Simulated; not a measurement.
Consider MoTe$_{2}$ (space group P6_3/mmc, No. 194; a = 3.497 Å, c = 13.696 Å; layered, stacked along the Cartesian z axis). Axes: x lies along a and z along c of the hexagonal cell.

Level of theory: PBE-D3(BJ), no SOC.

For the base:

The width of the top valence band comes out as 1.03 eV and the smallest direct gap is 1.03 eV. The volume per atom comes out as 24.17 Å³. The band gap comes out as 0.60 eV and the gap character is indirect, Γ → K–Γ (44 % along).

One thing is altered: compressive biaxial strain of 3.00 % in the plane normal to [001], as in epitaxy on a mismatched substrate; the out-of-plane cell vector and the atoms relax.

### Question
Predict the new width of the top valence band, smallest direct gap, volume per atom, band gap and gap character.

### Answer
The width of the top valence band drops by 0.11 eV (1.03 eV → 0.92 eV); the smallest direct gap drops by 0.22 eV (1.03 eV → 0.81 eV); the volume per atom drops by 1.11 Å³, from 24.17 Å³ to 23.06 Å³; the band gap decreases by 0.16 eV (0.60 eV → 0.44 eV); the gap character becomes indirect, M → K–Γ (44 % along) (base: indirect, Γ → K–Γ (44 % along)).

With Te present, leaving out spin-orbit coupling can change the band edges. Whether these cells are dynamically stable was not tested. The D3 term's C6 switches between coordination references near this geometry, which can add small steps to energies.
